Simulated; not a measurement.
SiC (zinc blende, 3C), cut as [100] wire, round, centred on atom, 0.80 nm across, carbon-rich, with 9 Si, 12 C and 12 H atoms per period; surface passivated partly with hydrogen and partly by C–C bonds between neighbouring surface carbons; geometry relaxed with PBE. The relaxation kept the symmetry of its start, so a lower minimum of less symmetry isn't excluded. The period along the axis is held at the bulk value. With PBE the gap on the k-mesh of the run is 2.66 eV. k-points: Γ-centred 1×1×6 mesh; occupations: Fermi-Dirac, 0.020 eV; spin polarisation not allowed. Spin-orbit coupling is left out.

Task: What gap does the program with HSE06 give on the same geometry and mesh?

Result: 3.65 eV, wider by 0.99 eV.
